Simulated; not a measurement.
Au, alloy series

Take Au in the fcc (Cu type) structure (space group Fm-3m, No. 225) as the base.

```
CELL_PARAMETERS angstrom
      0.00000     2.07859     2.07859
      2.07859     0.00000     2.07859
      2.07859     2.07859     0.00000
ATOMIC_POSITIONS crystal
  Au 0.00000 0.00000 0.00000
```

The other end (x = 1) is Cu in the fcc (Cu type) structure (space group Fm-3m, No. 225): 11.96 Å³/atom, gap zero.

Cu replaces a fraction x of Au; each row is one arrangement (x, atoms in the cell, starting space group or random), fully relaxed.

Method: PBE, PAW, 420 eV (no spin-orbit coupling).

Notes on the quantities. deviation of the volume from the linear: Vegard-type) interpolation; mixing energy: to 0.01 eV only: unlike meshes or grids.

```json
[
 {"case": "base", "deviation of the volume from the linear": "–", "shortest interatomic distance": "2.940 Å", "mixing energy": "–"},
 {"case": "x(Cu) = 0.25, 4 atoms, C2/m", "deviation of the volume from the linear": "+1.1 %", "shortest interatomic distance": "2.717 Å", "mixing energy": "0.00 eV/atom"},
 {"case": "x(Cu) = 0.333, 3 atoms, I4/mmm", "deviation of the volume from the linear": "+0.3 %", "shortest interatomic distance": "2.714 Å", "mixing energy": "-0.04 eV/atom"},
 {"case": "x(Cu) = 0.5, 4 atoms, I4_1/amd", "deviation of the volume from the linear": "(withheld)", "shortest interatomic distance": "(withheld)", "mixing energy": "(withheld)"},
 {"case": "x(Cu) = 0.75, 4 atoms, Pm-3m", "deviation of the volume from the linear": "+0.4 %", "shortest interatomic distance": "2.673 Å", "mixing energy": "-0.04 eV/atom"}
]
```

What belongs in the blanks?


- x(Cu) = 0.5, 4 atoms, I4_1/amd, deviation of the volume from the linear: +1.0 %
- x(Cu) = 0.5, 4 atoms, I4_1/amd, shortest interatomic distance: 2.724 Å
- x(Cu) = 0.5, 4 atoms, I4_1/amd, mixing energy: -0.03 eV/atom

These are small ordered cells, not random alloys; other orderings at the same x differ. Stability against distortions was not tested. All final runs are without spin polarisation.
